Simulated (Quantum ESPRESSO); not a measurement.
# Quick settings and what they miss: ZnO (P6_3mc, 8 atoms in the cell)

Self-consistent single point.

```
ZnO
1.0
    3.10978     0.00000     0.00000
   -1.55489     2.69315     0.00000
    0.00000     0.00000    10.18063
Zn O
4 4
Direct
  0.00000   0.00000   0.00000
  0.00000   0.00000   0.50000
  0.66667   0.33333   0.75018
  0.33333   0.66667   0.25018
  0.00000   0.00000   0.81216
  0.00000   0.00000   0.31216
  0.66667   0.33333   0.56329
  0.33333   0.66667   0.06329
```

Level of theory: PBE, PseudoDojo standard norm-conserving (PBE) pseudopotentials (plane waves; Quantum ESPRESSO).

Base settings: ecutwfc = 85 Ry; occupations = smearing; smearing = fd; degauss = 0.0073499 Ry; potentials = {Zn: Zn.upf, O: O.upf}; K_POINTS = automatic 6 6 2 0 0 0; conv_thr = 1e-10 Ry.

Tight run (finer mesh or higher cutoff; not a proven limit): ecutwfc: 85 Ry → 119 Ry; conv_thr: 1e-10 Ry → 7.3e-11 Ry; K_POINTS: automatic 6 6 2 0 0 0 → automatic 9 9 3 0 0 0. It gave top of the valence band (on the code's own zero) 11.74 eV; gap on the k-point mesh 0.96 eV; pressure 25.05 GPa; largest force (vector length) 0.113 eV/Å.

Quick runs, as changes from the base:
- A: the base itself
- B: ecutwfc: 85 Ry → 68 Ry; degauss: 0.0073499 Ry → 0.0099958 Ry; conv_thr: 1e-10 Ry → 7.3e-06 Ry; K_POINTS: automatic 6 6 2 0 0 0 → automatic 6 6 6 1 1 1
- C: ecutwfc: 85 Ry → 68 Ry; K_POINTS: automatic 6 6 2 0 0 0 → automatic 2 2 2 1 1 1
- D: ecutwfc: 85 Ry → 51 Ry; smearing: fd → gauss; degauss: 0.0073499 Ry → 0.0147 Ry; conv_thr: 1e-10 Ry → 7.3e-05 Ry; K_POINTS: automatic 6 6 2 0 0 0 → automatic 3 3 3 1 1 1; potentials: PseudoDojo standard norm-conserving (LDA) [LDA (PW92)]
- E: ecutwfc: 85 Ry → 51 Ry; smearing: fd → gauss; degauss: 0.0073499 Ry → 0.019992 Ry; K_POINTS: automatic 6 6 2 0 0 0 → automatic 6 6 6 0 0 0

Dashes: pressure of B, D, not trusted under this conv_thr with d or f elements; gap of C, left out as unsure on this mesh or at this smearing; time of C, under 30 s; energy of D, another energy zero.

Gaps are read on each run's own mesh, which may miss the band edges.

† marks runs with another functional, U, potentials or spin treatment: their distance from the tight run is not a convergence error alone.

The count of work is k-points × plane waves × bands × iterations; it is no time. Core times come from one kind of shared machine and are given to one figure; runs under 30 s give none.

The starting cell was generated: these elements placed on a structure prototype, without a prior relaxation; it need not be a known phase or ordering of this composition. Its lattice was rescaled by a random factor within 2.5 % of one. In the base run, with a pressure of about 25 GPa the cell is away from its equilibrium volume at this level.

```
run  energy less tight (meV/atom)  pressure less tight (GPa)  largest miss in a force vector (eV/Å)  gap on the mesh less tight (eV)  count of work / tight  core time / tight (rough)
---  ----------------------------  -------------------------  -------------------------------------  -------------------------------  ---------------------  -------------------------
A                             0.8                      -0.02                                  0.001                           -0.001                   0.35                        0.3
B                            59.2                          –                                  0.005                            0.646                   0.43                        0.3
C                             4.0                     -12.74                                  0.052                                –                  0.036                          –
D†                              –                          –                                  0.045                            1.756                  0.047                       0.05
E                          3658.5                    -358.10                                  0.055                            0.002                   0.33                        0.3
```

Among the runs at the tight run's level, the energy misses run from 0.8 to 3658.5 meV/atom.

Left out of this page: 1 run of the series outside the window shown, repeating another row's setting, or not comparable.
